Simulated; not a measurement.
The parent structure is MoSe2 in the 2H-MoS2 type structure (space group P6_3/mmc, No. 194; layered, stacked along the Cartesian z axis).

```yaml
crystal:
  lattice:
    - [3.30492, 0.00000, 0.00000]
    - [-1.65246, 2.86214, 0.00000]
    - [0.00000, 0.00000, 13.09141]
  atoms:
    - { symbol: Mo, position: [0.33333, 0.66667, 0.25000] }
    - { symbol: Mo, position: [0.66667, 0.33333, 0.75000] }
    - { symbol: Se, position: [0.33333, 0.66667, 0.62343] }
    - { symbol: Se, position: [0.66667, 0.33333, 0.12343] }
    - { symbol: Se, position: [0.66667, 0.33333, 0.37657] }
    - { symbol: Se, position: [0.33333, 0.66667, 0.87657] }
```

Levels (PAW, earlier PAW set): r2SCAN+rVV10 (500 eV, no SOC); HSE06 (420 eV, no SOC).

Its gap is 0.98 eV with r2SCAN+rVV10 and 1.39 eV with HSE06.

Now apply this change: a hydrostatic pressure of 15 GPa.

With r2SCAN+rVV10 the gap becomes 0.39 eV.

Q: If the HSE06 correction stayed the same, what would the HSE06 gap be, and what does the HSE06 run give?

A: A rigid correction of +0.41 eV gives 0.80 eV. The HSE06 run gives 0.69 eV, so the correction itself changes by -0.11 eV.

Single points use the geometry relaxed with r2SCAN+rVV10. The hybrid gap comes from the SCF mesh plus the semilocal run's edge points and a few special points and is an upper bound. Load acts through the strain it causes; cell and atoms are relaxed under it. Stability against distortions was not tested. Competing high-pressure phases were not computed.
